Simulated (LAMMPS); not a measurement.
An MD run on Cu (fcc), 4000 atoms, at 1630 K, heated as the crystal at 0 GPa. It melted, and the liquid was then sampled at fixed volume, where its pressure was 1.8 GPa.

Level of theory: classical MD, pair style eam/alloy, file Cu_mishin1.eam.alloy; code LAMMPS.

| Item | Value |
|---|---|
| state found | liquid |
| density (held fixed, at 1.8 GPa) | 7.91 g/cm³ |
| volume per atom (held fixed, at 1.8 GPa) | 13.3 Å³/atom |
| first peak of g(r) | 2.47 Å, height 2.7 |
| coordination number | 13.0 (counted to 3.50 Å) |
| most common Cu-Cu-Cu angle | at the 3° bin centred on 55.5°, after smoothing over three bins (mean of all 96°) |
| self-diffusion coefficient of Cu (not corrected for cell size) | (4.9 ± 0.1) × 10^-5 cm²/s |
| mean frequency of the vibrational (phonon) density of states | 4.5 THz |
| cost | roughly 7 core-minutes |

Potential: file Cu_mishin1.eam.alloy of the LAMMPS distribution; its header cites Mishin, Phys Rev B, 63, 224106 (2001).

Caution: the enthalpy still drifted during the constant-pressure average as the crystal melted, so the mean volume taken from it is too small for the liquid at 0 GPa. The structure, diffusion and vibrations are those of the liquid squeezed to that volume.

States go by the mean squared displacement: a species diffuses where it passes 1.5 Å², still rises and gives D over 1e-6 cm²/s; a crystal has left its structure where atoms lie 0.35 Å off their sites on average or a cubic box changes its shape by 3 %, or the axial ratios of another lie 8 % off the starting cell's, which the potential's own relaxation can also do.

Errors of D are the spread over four groups of atoms in one short run; a floor of about 5 %, a picked value, is safer.

Uncertainties are statistical and leave out the potential's own error.

| q (1/Å) | number structure factor |
|---|---|
| 0.6800 | 0.032 |
| 0.8800 | 0.035 |
| 1.080 | 0.036 |
| 1.280 | 0.049 |
| 1.480 | 0.060 |
| 1.680 | 0.075 |
| 1.880 | 0.117 |
| 2.080 | 0.188 |
| 2.280 | 0.338 |
| 2.480 | 0.735 |
| 2.680 | 1.40 |
| 2.880 | 1.98 |
| 3.080 | 2.05 |
| 3.280 | 1.63 |
| 3.480 | 1.12 |
| 3.680 | 0.811 |
| 3.880 | 0.683 |
| 4.080 | 0.639 |
| 4.280 | 0.651 |
| 4.480 | 0.717 |
| 4.680 | 0.823 |
| 4.880 | 0.952 |
| 5.080 | 1.08 |
| 5.280 | 1.17 |
| 5.480 | 1.21 |
| 5.680 | 1.20 |
| 5.880 | 1.15 |
| 6.080 | 1.08 |
| 6.280 | 0.992 |
| 6.480 | 0.924 |
| 6.680 | 0.885 |
| 6.880 | 0.877 |
| 7.080 | 0.893 |
| 7.280 | 0.928 |
| 7.480 | 0.973 |
| 7.680 | 1.02 |
| 7.880 | 1.05 |
| 8.080 | 1.07 |
| 8.280 | 1.07 |
| 8.480 | 1.06 |
| 8.680 | 1.04 |
| 8.880 | 1.01 |
| 9.080 | 0.984 |
| 9.280 | 0.968 |
| 9.480 | 0.958 |
| 9.680 | 0.958 |
| 9.880 | 0.967 |
| 10.08 | 0.981 |
| 10.28 | 0.996 |
| 10.48 | 1.01 |
| 10.68 | 1.02 |
| 10.88 | 1.03 |
| 11.08 | 1.03 |
| 11.28 | 1.02 |
| 11.48 | 1.01 |
| 11.68 | 1.00 |
| 11.88 | 0.992 |
